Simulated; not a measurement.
The complex Cu vacancy + Ru on the Cu site in fcc Cu (the Cu site; Cu 2.57 Å away) and its isolated parts, neutral cells.

Calculation: PBE, PAW (plane waves to 420 eV). Cell and caveats: 32-site cell; 6×6×6 shifted k-points; no Hubbard U; finite-size errors of tenths of an eV; the relaxation kept the symmetry of the starting site.

| defect | charge | E_f, elements as references (eV) |
|---|---|---|
| Cu vacancy | 0 | 1.11 |
| Ru on the Cu site | 0 | 0.99 |

Q: Is the complex bound, by how much, and in which charge state?

A: The complex has charge 0 and E_f = 2.22 eV: 1.11 + 0.99 − (2.22) = -0.12 eV, within the error of this cell, so no clear binding.
